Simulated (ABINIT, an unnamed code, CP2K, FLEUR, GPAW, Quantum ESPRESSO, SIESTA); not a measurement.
# One structure in several programs: BeBiO3 (P1, 5 atoms in the cell)

Self-consistent single point, at a second geometry (atoms moved at random). First geometry:

```
BeBiO3
1.0
    3.67380     0.00000     0.00000
    0.00000     3.67380     0.00000
    0.00000     0.00000     3.67380
Be Bi O
1 1 3
Cartesian
  1.83690   1.83690   1.83690
  0.00000   0.00000   0.00000
  1.83690   1.83690   0.00000
  0.00000   1.83690   1.83690
  1.83690   0.00000   1.83690
```

Second geometry:
```yaml
crystal:
  lattice:
    - [3.67380, 0.00000, 0.00000]
    - [0.00000, 3.67380, 0.00000]
    - [0.00000, 0.00000, 3.67380]
  atoms:
    - { symbol: Be, position: [0.49016, 0.51248, 0.52789] }
    - { symbol: Bi, position: [0.00965, 0.00291, 0.99990] }
    - { symbol: O, position: [0.49074, 0.49219, 0.00158] }
    - { symbol: O, position: [0.99982, 0.49284, 0.48759] }
    - { symbol: O, position: [0.50964, 0.99959, 0.48304] }
```

Shared settings, as the unnamed code writes them: kpoints.mp_grid.grid = 6 6 6; scf.occupations.method = gaussian; scf.occupations.width = 0.05 eV. Potentials and cutoffs stand in the table.

| code | model | ΔF from the first geometry (meV/atom) | pressure (GPa) | largest force (eV/Å) | cutoff |
|---|---|---|---|---|---|
| Quantum ESPRESSO | PBEsol, PseudoDojo standard norm-conserving (PBESOL) pseudopotentials | 11.7 | -5.64 | 0.690 | 90 Ry |
| FLEUR | PBEsol, all-electron FLAPW (FLEUR), scalar-relativistic valence | – | – | 0.699 | Kmax 3.8 1/bohr |
| CP2K | PBEsol, GPW, DZVP-MOLOPT-PBE-GTH basis, GTH-PBE potentials (POTENTIAL_UZH) | 15.0 | 0.63 | – | grid 650 Ry |
| GPAW | PBEsol, GPAW PAW datasets PBEsol (made by gpaw-setup) | 11.3 | – | 0.688 | 900 eV |
| ABINIT | PBEsol, norm-conserving pseudopotentials (PseudoDojo nc-sr-04 PBEsol standard) | 11.7 | -5.65 | 0.690 | 44 Ha |
| unnamed code | PBEsol, PAW files made with PBE | 11.5 | -5.83 | 0.689 | 420 eV |
| SIESTA | GGA PBEsol, numerical atomic orbitals DZP, PseudoDojo PBEsol standard norm-conserving potentials (rewritten from UPF to PSML) | 14.8 | -6.68 | 0.699 | grid 400 Ry |

Size of the force on each atom (eV/Å): Sizes of forces hide their directions.

| code | Be1 | Bi2 | O3 | O4 | O5 |
|---|---|---|---|---|---|
| Quantum ESPRESSO | 0.540 | 0.539 | 0.690 | 0.345 | 0.554 |
| FLEUR | 0.531 | 0.559 | 0.699 | 0.339 | 0.546 |
| GPAW | 0.531 | 0.552 | 0.688 | 0.334 | 0.548 |
| ABINIT | 0.540 | 0.539 | 0.690 | 0.345 | 0.554 |
| unnamed code | 0.531 | 0.539 | 0.689 | 0.341 | 0.553 |
| SIESTA | 0.699 | 0.441 | 0.532 | 0.368 | 0.561 |

A dash marks a value that a program does not give, or that is left out as unsure.

On the unnamed code's run: spin-orbit coupling is off.

The spread over the programs that give each value: ΔF from the first geometry within 3.7 meV/atom; pressure within 7.31 GPa; largest force within 0.011 eV/Å. This last agreement is partly chance: SIESTA's largest force is on Be1, the other programs' on O3.

CP2K and SIESTA use small atom-centred bases, whose incompleteness enters pressures, forces and empty levels differently from a plane-wave cutoff. FLEUR treats all electrons, but the usual bases taken here (sphere radii, linearisation, local orbitals, empty states) were not tested for convergence, so the values are no reference for the others. The unnamed code's pressure is given at a fixed set of plane waves, as the other plane-wave codes print theirs; with its correction for the finite basis it is -5.35 GPa (the shift of 0.47 GPa shows how far the cutoff is from converged). The pressure of GPAW is left out: its cutoff lies under the one at which its stress was checked. In the pressure, CP2K (by 6.28) and SIESTA (by 1.03) lie more than 1 GPa from the median of the plane-wave programs. In the force vectors, SIESTA (by 0.175) lies more than 0.08 eV/Å from the median of the plane-wave programs.

The starting cell comes from a database of computed structures (which also holds hypothetical and non-ambient phases and stackings), without a prior relaxation at this level. For this run, on top of that: atoms moved at random.

Keys are those of the unnamed code.
